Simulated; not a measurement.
Several settings converged on Ca₂Si (Fm-3m, 3 atoms in the cell)

```
Ca2Si
1.0
    0.00000     3.56731     3.56731
    3.56731     0.00000     3.56731
    3.56731     3.56731     0.00000
Ca Si
2 1
Direct
  0.75000   0.75000   0.75000
  0.25000   0.25000   0.25000
  0.00000   0.00000   0.00000
```

Base method: LDA (PW92), default PAW files made with PBE (plane waves).

Base settings: basis.ecutwfc = 420 eV; kpoints.mp_grid.grid = 6 6 6; hamiltonian.xc = lda; hamiltonian.pseudopotentials = {kind: paw} (the program's default PAW files); scf.occupations.method = fermi_dirac; scf.occupations.width = 0.05 eV.

Core times come from one kind of shared machine, to one figure; runs under 30 s give none.

**The force threshold of a relaxation**

On Ca₂Si (I4mm, 3 atoms in the cell): one atom moved by 0.15 angstrom.

In this ladder: relax = atoms.

The mesh stays at the base's, so the ladder's end is converged at best in this setting alone.

Only quantities that move along the ladder and can be compared are tabulated.

| relax.f_tol | free energy less the last step's (meV/atom) | largest force left (eV/Å) | relaxation steps |
|---|---|---|---|
| 0.2 eV/Å | 0.32 | 0.0799 | 2 |
| 0.1 eV/Å | 0.32 | 0.0800 | 3 |
| 0.05 eV/Å | 0.00 | 0.0014 | 3 |
| 0.03 eV/Å | 0.00 | 0.0014 | 3 |
| 0.02 eV/Å | 0.00 | 0.0014 | 4 |
| 0.01 eV/Å | 0.00 | 0.0014 | 4 |
| 0.005 eV/Å | 0.00 | 0.0014 | 4 |
| 0.002 eV/Å | 0.00 | 0.0014 | 4 |
| 0.001 eV/Å | 0.00 | 0.0000 | 5 |

Coarsest relax.f_tol that holds the free energy within 0.05 meV/atom of the last step, with all finer ones: 0.05 eV/Å; the step before is off by 0.32 meV/atom.

Coarsest relax.f_tol that holds the largest force left within 0.01 eV/Å of the last step, with all finer ones: 0.05 eV/Å; the step before is off by 0.080 eV/Å.

Two neighbours can agree and both be off: 0.2 eV/Å and 0.1 eV/Å differ by 0.00 meV/atom in the free energy, yet lie about 0.32 meV/atom from the last step.

**The q mesh of the phonons**

In this ladder: scf.occupations.method = fixed; scf.occupations.width = default; phonons.method = dfpt; phonons.dielectric = true; phonons.rigid_motions = translations.

Only quantities that move along the ladder and can be compared are tabulated.

Thermal sums run over frequencies interpolated from this q mesh.

| phonons.qmesh | vibrational free energy at 300 K (meV/atom) | core time / last (rough) |
|---|---|---|
| 1 1 1 | -20.15 | 0.3 |
| 2 2 2 | -21.13 | 0.6 |
| 3 3 3 | -21.56 | 1 |

Coarsest phonons.qmesh that holds the vibrational free energy at 300 K within 1 meV/atom of the last step, with all finer ones: 2 2 2; the step before is off by 1.4 meV/atom.

On the base run: the starting cell comes from a database of computed structures (which also holds hypothetical and non-ambient phases and stackings), without a prior relaxation at this level. Its lattice was rescaled by up to half a per cent.

Keys are those of the program.
